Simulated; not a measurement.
System: chalcopyrite LiInTe₂. Method: r²SCAN (PAW).

Run with plane-wave cutoff 560 eV, 8×8×8 k mesh, Fermi–Dirac smearing 0.01 eV, scalar-relativistic PAW data made under PBE.

Energies at three volumes about the minimum:

```csv
V (Å³/atom),E − E_lowest (meV/atom)
32.716,1.12
33.384,0.00
34.051,1.05
```

Question: Fit a parabola by hand: where is the minimum, and what is the bulk modulus?

Answer: Slopes: (0.00 − 1.12)/(33.384 − 32.716) = -1.677 and (1.05 − 0.00)/(34.051 − 33.384) = 1.574 meV/Å³. Curvature E″ = 2 × (1.574 − (-1.677))/(34.051 − 32.716) = 4.870 meV/Å⁶. From the middle of the first interval, the slope vanishes at V0 = 33.0500 − (-1.677)/4.870 = 33.394 Å³/atom. B = V0 E″ = 33.394 × 4.870 meV/Å³ × 0.1602 GPa per meV/Å³ = 26.1 GPa. The full Birch–Murnaghan fit to all volumes gives V0 = 33.383 Å³/atom and B0 = 25.9 GPa.

Shape and atoms are relaxed at each volume.

Note: the bulk modulus comes from volumes at which shape and atoms were relaxed.

The program is a code for electronic structure.
